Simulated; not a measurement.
Consider this model of amorphous Ga$_{28}$O$_{42}$.

```xyz
70
Lattice="9.8083 0.0000 0.0000 0.0000 9.8083 0.0000 0.0000 0.0000 9.8083" Properties=species:S:1:pos:R:3 pbc="T T T"
Ga     8.6314     5.7013     7.5414
Ga     1.4926     6.2334     2.5117
Ga     1.1502     8.1217     7.7301
Ga     3.1556     9.6259     6.1956
Ga     5.6687     9.6652     8.2488
Ga     2.8955     9.3868     2.9479
Ga     5.4944     7.2521     5.9972
Ga     9.0045     7.5171     0.3447
Ga     7.7374     9.4883     5.9254
Ga     5.1445     2.1526     0.1515
Ga     1.8055     4.9822     8.0296
Ga     2.6303     2.8668     2.3935
Ga     3.1296     7.8966     0.0088
Ga     7.2990     2.3509     4.0773
Ga     0.5447     7.6914     4.9077
Ga     0.9035     0.3523     0.5669
Ga     6.6712     4.3231     1.4180
Ga     7.4947     0.2608     1.3547
Ga     5.0085     4.4371     7.8696
Ga     2.6004     1.5295     8.3913
Ga     4.6889     6.8691     2.6444
Ga     9.8007     4.3944     0.7487
Ga     2.9432     3.1863     5.8610
Ga     9.7244     4.3852     5.1159
Ga     0.0522     0.9794     3.6013
Ga     4.9606     4.3619     4.4207
Ga     5.6379     9.7120     4.0751
Ga     6.3205     7.1251     0.0039
O      3.1652     6.5626     1.5835
O      8.2180     4.6412     6.1310
O      0.1060     4.6772     8.6836
O      4.7486     8.8198     6.7227
O      0.4271     5.9105     4.1280
O      4.8008     3.6530     6.1374
O      9.3051     0.5117     1.8257
O      6.5209     0.9197     9.7850
O      5.6913     6.0987     7.4343
O      3.8294     0.3201     4.4830
O      7.3563     9.1580     7.6623
O      0.1337     8.8024     9.2640
O      7.8697     6.3674     9.1122
O      0.0794     6.2590     1.2846
O      6.6720     1.1882     5.4005
O      3.2367     3.8690     8.2601
O      5.9287     6.0146     1.5001
O      1.4942     4.3455     6.2178
O      6.3798     3.8318     3.3565
O      2.4972     9.4023     8.2349
O      4.4818     1.3995     8.3909
O      1.5548     8.0499     3.3026
O      4.9363     8.2191     9.4188
O      1.7868     1.2638     3.0246
O      5.8593     3.8485     9.4861
O      1.9543     8.2283     5.9959
O      6.6660     8.2505     4.8845
O      9.3435     9.4486     4.8658
O      2.1843     6.7450     8.5988
O      7.4786     8.2306     1.1068
O      9.1660     2.6550     4.2521
O      1.4759     4.2382     1.9083
O      4.7805     6.2232     4.4289
O      2.4957     9.3027     1.0804
O      9.5726     7.1720     6.7674
O      6.7680     0.9412     2.9007
O      4.7521     8.6871     2.6613
O      1.3745     1.9744     9.6658
O      3.2666     3.6312     4.0353
O      8.2950     3.5755     1.3364
O      4.2137     2.3811     1.6660
O      2.3648     1.5654     6.5018
```

Method: PBE, scalar-relativistic without spin-orbit coupling (plane waves to 420 eV, PAW).

The cell was made by melting and quenching with the CHGNet potential and then relaxed with DFT. O atoms were pushed apart under 1.9 Å during the dynamics, to hinder bonds among them. The hot cell started wider than the set density and was brought back towards it in steps. It is the lowest in DFT energy of 2 quenches. It is a model cell: composition and starting density were chosen by hand, and all elements were melted together. No dispersion term was used. Its density started from a set value of 4.56 and ended at 4.62 g/cm³. Cooling (nominally 53 K/ps over its main leg) ran many orders faster than in experiment, which tends to leave more defects and strain. Values belong to this one cell and scatter from quench to quench. The volume was free in the relaxation, at fixed shape. Stress components on the final sampling reach 1.8 GPa.

Cut-offs for bonds: Ga-Ga 2.68 Å, Ga-O 2.30 Å, O-O 1.58 Å. Two cations that share two anions don't count as bonded, nor two that share one unless they lie closer than Ga-Ga 2.61 Å.

### Question
Give the coordination numbers, mean bond lengths and angles.

### Answer

```yaml
Mean coordination of Ga by anions: 4.29 (20 with 4, 8 with 5)
Mean coordination of O: 2.86 (7 with 2, 34 with 3, 1 with 4)
Mean Ga-O bond: 1.911 Å (spread 0.075 Å, 120 counted)
Bond angle at Ga: mean 108.1°, spread 20.0°
Bond angle at O: mean 116.3°, spread 14.5°
```

### Question
List the pairs of like atoms that count as bonded by the rules above.

### Answer
There are none by these rules.
